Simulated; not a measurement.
Consider TaN in the rock salt structure (space group Fm-3m, No. 225; a = 4.417 Å). Axes: x, y, z lie along the cube axes.

Structures relaxed with PBE (PAW, scalar-relativistic without spin-orbit coupling).

Base:

Simulated powder pattern, Cu Kα1, λ = 1.54056 Å (kinematic, ideal powder, no thermal factors, no anomalous dispersion; the 10 strongest lines at most, above 2 %, up to 2θ = 90°):

| 2θ (°) | I/Imax (%) | hkl |
|---|---|---|
| 35.16 | 100 | (111) |
| 40.82 | 67 | (200) |
| 59.11 | 45 | (220) |
| 70.67 | 44 | (311) |
| 74.33 | 15 | (222) |
| 88.46 | 7.7 | (400) |

Now apply this change: tensile biaxial strain of 1.49 % in the plane normal to [001], as in epitaxy on a mismatched substrate; the out-of-plane cell vector and the atoms relax.

After the change:

Simulated powder pattern, Cu Kα1, λ = 1.54056 Å (kinematic, ideal powder, no thermal factors, no anomalous dispersion; the 10 strongest lines at most, above 2 %, up to 2θ = 90°):

```
2θ (°)  d (Å)  I/Imax (%)    hkl
------  -----  ----------  -----
34.88   2.570         100  (111)
40.20   2.241          46  (200)
41.08   2.196          22  (002)
58.16   1.585          16  (220)
58.83   1.568          30  (202)
69.64   1.349          30  (311)
70.85   1.329          14  (113)
73.65   1.285          16  (222)
86.84   1.121         5.2  (400)
89.12   1.098         2.5  (004)
```

The indices refer to the base's conventional cell; one index is shown for lines that coincide. The space group is now I4/mmm (No. 139).

Without a gap, meshes like the base's 18×18×18 leave anisotropic stresses uncertain by several tenths of a GPa, and small strain energies with them. Whether these cells are dynamically stable was not tested. All final runs are without spin polarisation. This is not the structure that TaN has at room temperature and ambient pressure.
